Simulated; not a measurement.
For GeS (Cmcm, No. 63, 4 atoms in the cell; start mp-12910; a measured phase of this formula has another space group), LDA (PAW) gives:

bulk modulus B0: 47.8 GPa
cohesive energy: 4.51 eV/atom
band gap: 0.00 eV

Q: What does PBEsol (plane waves, PAW) give for the same quantities?

A: 
- bulk modulus: 41.0 GPa (falls by 14 %)
- cohesive energy: 4.04 eV/atom (shrinks by 0.47 eV/atom)
- band gap: 0.11 eV (rises by 0.11 eV)

Changes are worked out from the printed values.

Unless a cell is named, each level is at its own relaxed cell (LDA 18.52, PBEsol 19.08 Å³/atom).

Levels without +SOC have no spin–orbit coupling; where heavier elements are present it shifts gaps, mostly down, and can invert bands. A gap of zero means that the bands touch or overlap. Density-functional gaps are differences of (generalised) Kohn–Sham levels.

Caveats: the bulk modulus is −V dP/dV from two relaxed cells at ±2 % in volume (LDA, PBEsol); the relaxation could not lower the start's symmetry, so the cell can be a saddle point above a distorted one (LDA, PBEsol). The program's density-functional and Hartree–Fock values are scalar-relativistic unless marked +SOC, with PAW data made under PBE.

A start named mp-… is a Materials Project structure, which need not be a measured phase.
